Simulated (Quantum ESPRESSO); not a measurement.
A self-consistent single point of ZnS (P6_3mc, 12 atoms in the cell) with Quantum ESPRESSO.

Method of the run: vdW-DF-cx, PSlibrary PAW (PBE) pseudopotentials (plane waves; Quantum ESPRESSO).

```
CELL_PARAMETERS angstrom
      3.72913     0.00000     0.00000
     -1.86457     3.22953     0.00000
      0.00000     0.00000    18.29209
ATOMIC_POSITIONS crystal
  Zn 0.33333 0.66667 0.83326
  Zn 0.66667 0.33333 0.33326
  Zn 0.66667 0.33333 0.66686
  Zn 0.33333 0.66667 0.16686
  Zn 0.00000 0.00000 0.49994
  Zn 0.00000 0.00000 0.99994
  S  0.33333 0.66667 0.95812
  S  0.66667 0.33333 0.45812
  S  0.66667 0.33333 0.79171
  S  0.33333 0.66667 0.29171
  S  0.00000 0.00000 0.62511
  S  0.00000 0.00000 0.12511
```

Reference input (self-consistent single point, DFT, PBE, plane waves, PSlibrary PAW (PBE) pseudopotentials): ecutwfc = 50 Ry; ecutrho = 300 Ry; occupations = smearing; smearing = gauss; degauss = 0.0036749 Ry; potentials = {Zn: Zn.pbe-dn-kjpaw_psl.1.0.0.UPF, S: S.pbe-n-kjpaw_psl.1.0.0.UPF}; K_POINTS = automatic 4 4 1 0 0 0; conv_thr = 1e-10 Ry; mixing_beta = 0.5. This run's input differs from it in these lines:

```diff
@@ -18,2 +18,3 @@
   degauss = 0.0036749
+  input_dft = 'vdw-df-cx'
 /
```

Output (repeated stretches shortened):

```
     Self-consistent Calculation

     iteration #  1     ecut=    50.00 Ry     beta= 0.50

---- Real-time Memory Report at c_bands before calling an iterative solver
           483 MiB given to the printing process from OS
           152 MiB allocation reported by mallinfo(arena+hblkhd)
------------------

     Threshold (ethr) on eigenvalues was too large:
     Diagonalizing with lowered threshold

---- Real-time Memory Report at c_bands before calling an iterative solver
           557 MiB given to the printing process from OS
           182 MiB allocation reported by mallinfo(arena+hblkhd)
------------------

   [... lines left out ...]
     Non-local corr. energy    =       4.78115284 Ry
     -----------------------------------------------

     total energy              =   -1842.58378013 Ry
     estimated scf accuracy    <          3.4E-10 Ry

     iteration # 13     ecut=    50.00 Ry     beta= 0.50

---- Real-time Memory Report at c_bands before calling an iterative solver
           592 MiB given to the printing process from OS
           217 MiB allocation reported by mallinfo(arena+hblkhd)
------------------

     -----------------------------------------------
     Non-local corr. energy    =       4.78115172 Ry
     -----------------------------------------------
     End of self-consistent calculation

     the Fermi energy is     8.4898 ev

!    total energy              =   -1842.58378013 Ry
     estimated scf accuracy    <          3.5E-11 Ry
     smearing contrib. (-TS)   =      -0.00000000 Ry
     internal energy E=F+TS    =   -1842.58378013 Ry

      -> PAW hartree energy AE =     828.95687509 Ry
      -> PAW hartree energy PS =    -824.81083703 Ry
      -> PAW xc energy AE      =   -1149.54599318 Ry
      -> PAW xc energy PS      =     310.59401154 Ry
      -> total E_H with PAW    =     359.49228801 Ry
      -> total E_XC with PAW   =   -1149.18453220 Ry

     convergence has been achieved in  13 iterations

     -----------------------------------------------
     Non-local corr. energy    =       4.78115172 Ry
     -----------------------------------------------

   [... lines left out ...]
     Total force =     0.003448     Total SCF correction =     0.000008
   [... lines left out ...]
     Non-local corr. energy    =       4.78115172 Ry
     -----------------------------------------------

          total   stress  (Ry/bohr**3)                   (kbar)     P=       38.70
   0.00027236   0.00000000   0.00000000           40.07        0.00        0.00
   0.00000000   0.00027236   0.00000000            0.00       40.07        0.00
   0.00000000   0.00000000   0.00024450            0.00        0.00       35.97

   JOB DONE.
```

The run converged in 13 iterations. Against the reference run the pressure goes from 7.32 to 3.87 GPa, the largest force moves little (0.031 to 0.030 eV/Å) and the gap on the mesh goes from 2.435 to 2.332 eV.

The starting cell comes from a database of computed structures (which also holds hypothetical and non-ambient phases and stackings), without a prior relaxation at this level. Its lattice was rescaled by a random factor within 2.5 % of one. With a pressure of about 4 GPa the cell is away from its equilibrium volume at this level.

Cost on one core of a shared machine: roughly 3 min.
